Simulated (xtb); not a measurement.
xtb 6.7.1, GFN2-xTB: Y(MeCp)2(acac) (CC1=CC(C)=[O]->[Y+2][O]1.C[c-]1cccc1.C[c-]1cccc1), 41 atoms. The geometry is a generated start, not checked to be a minimum at this level.

```json
{
  "method": "GFN2-xTB",
  "--acc": "1 (default)",
  "--etemp (K)": "300 (default)",
  "detailed input (--input)": "none: ANC optimiser, Lindh (1995) Hessian, microcycle=20, maxdispl=1.0, hlow=0.01 (default)",
  "basis_functions": "107",
  "valence_electrons": "104"
}
```

Charge 0 and multiplicity 1 are set for this test and not shown to be the ground state.

The structure is relaxed from this start with --opt LEVEL for the levels crude, sloppy, loose, lax, normal, tight, vtight, extreme, once each. Up to the end of the extreme run atoms move by at most 0.99 Å along an axis.

### Question
Which level is enough to come within 1 meV of the tightest end point?

### Answer
tight: 69 cycles against 94, ending 0.53 meV above.

```csv
level,cycles,energy above the extreme run (meV),gradient norm (eV/Å)
crude,1,53,0.11
sloppy,1,53,0.11
loose,1,53,0.11
lax,1,53,0.11
normal,59,1.4,0.020
tight,69,0.53,0.012
vtight,94,under 0.01,0.0026
extreme,94,—,0.0026
```
